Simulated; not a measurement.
Start of a relaxation of (Hf,Si)O2 alloy cell Hf7O16Si (monoclinic (baddeleyite) start), prepared with a machine-learned potential:

```yaml
crystal:
  lattice:
    - [10.13089, -0.07388, -1.66449]
    - [-0.07776, 10.20639, -0.00732]
    - [0.02712, -0.00337, 5.33209]
  atoms:
    - { symbol: Si, position: [0.08306, 0.24198, 0.72830] }
    - { symbol: Hf, position: [0.14331, 0.73310, 0.69325] }
    - { symbol: Hf, position: [0.63928, 0.22659, 0.71693] }
    - { symbol: Hf, position: [0.61985, 0.74035, 0.70826] }
    - { symbol: Hf, position: [0.37144, 0.25335, 0.29687] }
    - { symbol: Hf, position: [0.35851, 0.77454, 0.26594] }
    - { symbol: Hf, position: [0.85710, 0.27681, 0.29796] }
    - { symbol: Hf, position: [0.86280, 0.77463, 0.30266] }
    - { symbol: Hf, position: [0.35205, 0.46724, 0.76317] }
    - { symbol: Si, position: [0.38195, 0.98839, 0.82461] }
    - { symbol: Hf, position: [0.85344, 0.49372, 0.79987] }
    - { symbol: Hf, position: [0.87259, 0.98394, 0.80962] }
    - { symbol: Hf, position: [0.15516, 0.02730, 0.24815] }
    - { symbol: Hf, position: [0.13331, 0.52460, 0.20347] }
    - { symbol: Hf, position: [0.64221, 0.01704, 0.21115] }
    - { symbol: Hf, position: [0.62332, 0.52129, 0.20230] }
    - { symbol: O, position: [0.04209, 0.11862, 0.90363] }
    - { symbol: O, position: [0.02789, 0.59414, 0.85172] }
    - { symbol: O, position: [0.53156, 0.08342, 0.85858] }
    - { symbol: O, position: [0.52326, 0.58839, 0.84881] }
    - { symbol: O, position: [0.45404, 0.40294, 0.12602] }
    - { symbol: O, position: [0.47476, 0.90585, 0.11377] }
    - { symbol: O, position: [0.96649, 0.40697, 0.14466] }
    - { symbol: O, position: [0.96774, 0.92621, 0.16018] }
    - { symbol: O, position: [0.47018, 0.33329, 0.64192] }
    - { symbol: O, position: [0.45281, 0.85804, 0.63766] }
    - { symbol: O, position: [0.95809, 0.34320, 0.65699] }
    - { symbol: O, position: [0.97352, 0.84871, 0.65129] }
    - { symbol: O, position: [0.06104, 0.17524, 0.43439] }
    - { symbol: O, position: [0.02171, 0.65365, 0.35760] }
    - { symbol: O, position: [0.55083, 0.16302, 0.35916] }
    - { symbol: O, position: [0.52602, 0.66439, 0.35624] }
    - { symbol: O, position: [0.20459, 0.33312, 0.88796] }
    - { symbol: O, position: [0.25139, 0.87724, 0.90702] }
    - { symbol: O, position: [0.72023, 0.37413, 0.98074] }
    - { symbol: O, position: [0.73072, 0.87412, 0.97493] }
    - { symbol: O, position: [0.30791, 0.09662, 0.06188] }
    - { symbol: O, position: [0.27080, 0.62133, 0.01292] }
    - { symbol: O, position: [0.77746, 0.13088, 0.03758] }
    - { symbol: O, position: [0.76748, 0.62882, 0.04039] }
    - { symbol: O, position: [0.30407, 0.07680, 0.56173] }
    - { symbol: O, position: [0.27255, 0.61973, 0.51790] }
    - { symbol: O, position: [0.78919, 0.12708, 0.54526] }
    - { symbol: O, position: [0.76624, 0.63270, 0.54090] }
    - { symbol: O, position: [0.23911, 0.38161, 0.41232] }
    - { symbol: O, position: [0.19917, 0.84927, 0.38849] }
    - { symbol: O, position: [0.72390, 0.38419, 0.47410] }
    - { symbol: O, position: [0.72379, 0.88145, 0.48078] }
```

Level of theory: PBE (plane waves to 420 eV, PAW). No spin–orbit coupling. Its k-point mesh 2×2×4, Fermi–Dirac width 0.01 eV.

Held fixed: nothing of the cell; free forces relaxed under 0.03 eV/Å.

### Question
What does it relax into, and how much energy is released?

### Answer
The energy falls by 0.412 eV, and the end has space group P1.

```yaml
crystal:
  lattice:
    - [10.21320, -0.13731, -1.87924]
    - [-0.13594, 10.30780, 0.02597]
    - [-0.07279, 0.01313, 5.40967]
  atoms:
    - { symbol: Si, position: [0.07956, 0.24294, 0.75274] }
    - { symbol: Hf, position: [0.14279, 0.72846, 0.69066] }
    - { symbol: Hf, position: [0.63730, 0.22506, 0.71155] }
    - { symbol: Hf, position: [0.62923, 0.73438, 0.70100] }
    - { symbol: Hf, position: [0.36910, 0.26519, 0.27613] }
    - { symbol: Hf, position: [0.35955, 0.77415, 0.24773] }
    - { symbol: Hf, position: [0.85825, 0.27976, 0.30141] }
    - { symbol: Hf, position: [0.86259, 0.77879, 0.29557] }
    - { symbol: Hf, position: [0.35222, 0.46478, 0.75173] }
    - { symbol: Si, position: [0.39859, 0.96256, 0.80105] }
    - { symbol: Hf, position: [0.85164, 0.49182, 0.79763] }
    - { symbol: Hf, position: [0.87449, 0.98471, 0.80694] }
    - { symbol: Hf, position: [0.14873, 0.03043, 0.30505] }
    - { symbol: Hf, position: [0.13059, 0.53009, 0.20730] }
    - { symbol: Hf, position: [0.64577, 0.02354, 0.21382] }
    - { symbol: Hf, position: [0.62683, 0.52475, 0.19668] }
    - { symbol: O, position: [0.02981, 0.12836, 0.92904] }
    - { symbol: O, position: [0.02208, 0.60192, 0.86132] }
    - { symbol: O, position: [0.53330, 0.07973, 0.84842] }
    - { symbol: O, position: [0.52266, 0.59151, 0.83949] }
    - { symbol: O, position: [0.46002, 0.40518, 0.10868] }
    - { symbol: O, position: [0.48086, 0.90827, 0.10578] }
    - { symbol: O, position: [0.96641, 0.40938, 0.14762] }
    - { symbol: O, position: [0.96786, 0.92421, 0.15926] }
    - { symbol: O, position: [0.47151, 0.33430, 0.63131] }
    - { symbol: O, position: [0.46373, 0.85508, 0.61599] }
    - { symbol: O, position: [0.96028, 0.34918, 0.66677] }
    - { symbol: O, position: [0.98224, 0.85825, 0.64698] }
    - { symbol: O, position: [0.05104, 0.17668, 0.46289] }
    - { symbol: O, position: [0.01683, 0.65394, 0.36209] }
    - { symbol: O, position: [0.54381, 0.16130, 0.35148] }
    - { symbol: O, position: [0.52537, 0.66133, 0.34677] }
    - { symbol: O, position: [0.20994, 0.33254, 0.88794] }
    - { symbol: O, position: [0.27208, 0.85949, 0.88700] }
    - { symbol: O, position: [0.71965, 0.37578, 0.97472] }
    - { symbol: O, position: [0.73127, 0.87592, 0.96739] }
    - { symbol: O, position: [0.27993, 0.10446, 0.13021] }
    - { symbol: O, position: [0.26830, 0.61426, 0.01089] }
    - { symbol: O, position: [0.77626, 0.13469, 0.04029] }
    - { symbol: O, position: [0.76683, 0.63237, 0.02802] }
    - { symbol: O, position: [0.29407, 0.06136, 0.62162] }
    - { symbol: O, position: [0.26901, 0.61821, 0.51793] }
    - { symbol: O, position: [0.78390, 0.12803, 0.54444] }
    - { symbol: O, position: [0.76635, 0.63064, 0.52998] }
    - { symbol: O, position: [0.23931, 0.38293, 0.40595] }
    - { symbol: O, position: [0.20322, 0.84305, 0.36924] }
    - { symbol: O, position: [0.72486, 0.38437, 0.46879] }
    - { symbol: O, position: [0.72997, 0.88182, 0.47469] }
```
